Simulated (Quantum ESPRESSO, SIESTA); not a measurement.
A Quantum ESPRESSO input for a self-consistent single point of SiSe₂ (Ibam, 6 atoms in the cell) (DFT, LDA (PZ), plane waves, GBRV 1.5 ultrasoft (LDA) pseudopotentials):

```fortran
&CONTROL
  calculation = 'scf',
  prefix = 'run',
  outdir = './out',
  pseudo_dir = './',
  tprnfor = .true.,
  tstress = .true.,
/
&SYSTEM
  ibrav = 0,
  celldm(1) = 12.32251829,
  nat = 6,
  ntyp = 2,
  ecutwfc = 40,
  ecutrho = 200,
  occupations = 'fixed',
  nbnd = 20,
/
&ELECTRONS
  conv_thr = 1.0e-11,
/
ATOMIC_SPECIES
Si    28.0850  si_lda_v1.uspp.F.UPF
Se    78.9710  se_lda_v1.uspp.F.UPF
CELL_PARAMETERS {alat}
  -0.51465758     0.72825160     0.45252314
   0.51465758    -0.72825160     0.45252314
   0.51465758     0.72825160    -0.45252314
ATOMIC_POSITIONS {angstrom}
Si    0.00000000    0.00000000    4.42621650
Si    0.00000000    0.00000000    1.47540550
Se    1.27037153   -1.20011168    2.95081100
Se    2.08560547    5.94889168    0.00000000
Se    1.27037153    1.20011168    0.00000000
Se    2.08560547    3.54866832    2.95081100
K_POINTS {automatic}
3 3 3  0 0 0
```

### Question
Give the SIESTA input for the same structure, mesh, smearing and functional.

### Answer
This is the input that was run; spellings and numerical settings could be chosen otherwise.

```
# files in the folder: Si.psml Se.psml (PseudoDojo LDA standard)
SystemName  SiSe2
SystemLabel SiSe2

NumberOfAtoms                6
NumberOfSpecies              2
%block ChemicalSpeciesLabel
  1 14 Si
  2 34 Se
%endblock ChemicalSpeciesLabel
LatticeConstant              1.0 Ang
%block LatticeVectors
    -3.355977000    4.748780000    2.950811000
     3.355977000   -4.748780000    2.950811000
     3.355977000    4.748780000   -2.950811000
%endblock LatticeVectors
AtomicCoordinatesFormat      ScaledCartesian
%block AtomicCoordinatesAndAtomicSpecies
    -0.000000000    0.000000000    4.426216500  1
     0.000000000    0.000000000    1.475405500  1
     1.270371534   -1.200111682    2.950811000  2
     2.085605466    5.948891682    0.000000000  2
     1.270371534    1.200111682   -0.000000000  2
     2.085605466    3.548668318    2.950811000  2
%endblock AtomicCoordinatesAndAtomicSpecies

XC.functional                LDA
XC.authors                   PW92
PAO.BasisSize                DZP
PAO.EnergyShift              0.005 Ry
MeshCutoff                   400 Ry
%block kgrid.MonkhorstPack
    3   0   0  0.0
    0   3   0  0.0
    0   0   3  0.0
%endblock kgrid.MonkhorstPack
OccupationFunction           FD
ElectronicTemperature        10 K

MaxSCFIterations             150
SCF.Mixer.Method             Pulay
SCF.Mixer.Weight             0.25
SCF.Mixer.History            8
SCF.DM.Tolerance             1.0E-04
Diag.ParallelOverK           true
WriteForces                  true
```

Basis settings and potentials, where a program has them, do not carry over. This input uses DFT, LDA PW92, numerical atomic orbitals DZP, PseudoDojo LDA standard norm-conserving potentials (rewritten from UPF to PSML). LDA parametrisations can differ slightly between programs.

The starting cell comes from a database of computed structures (which also holds hypothetical and non-ambient phases and stackings), without a prior relaxation at this level. Its lattice was rescaled by a random factor within 2.5 % of one.
